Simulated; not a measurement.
SrCd2P2 (P-3m1, No. 164, 5 atoms in the cell; start mp-8277) was calculated with PBEsol (PAW).

Settings: plane-wave cutoff 500 eV, 12×12×6 k mesh (along the axes of the cell as run), Fermi–Dirac smearing 0.05 eV, scalar-relativistic PAW data made under PBE.

Cell (relaxed at this level):

```cif
data_Cd2P2Sr
_chemical_formula_sum 'Sr1 Cd2 P2'
_space_group_name_H-M_alt 'P 1'
_space_group_IT_number 1
_cell_length_a 4.30894
_cell_length_b 4.30894
_cell_length_c 7.18561
_cell_angle_alpha 90.000
_cell_angle_beta 90.000
_cell_angle_gamma 120.000
loop_
_space_group_symop_operation_xyz
  'x, y, z'
loop_
_atom_site_label
_atom_site_type_symbol
_atom_site_fract_x
_atom_site_fract_y
_atom_site_fract_z
_atom_site_occupancy
Sr1 Sr 0.00000 0.00000 0.00000 1
Cd1 Cd 0.33333 0.66667 0.63519 1
Cd2 Cd 0.66667 0.33333 0.36481 1
P1 P 0.66667 0.33333 0.74742 1
P2 P 0.33333 0.66667 0.25258 1
```

Problem. Predict the band gap.

Solution. 
band gap: 0.78 eV (on the SCF k mesh)

Note: the relaxation could not lower the start's symmetry, so the cell can be a saddle point above a distorted one.

Spin–orbit coupling is not included.

Static lattice: no zero-point or thermal effects.

The result took around 2.8 core-minutes (rough).

A start named mp-… is a Materials Project structure, which need not be a measured phase.

The program is a first-principles code.
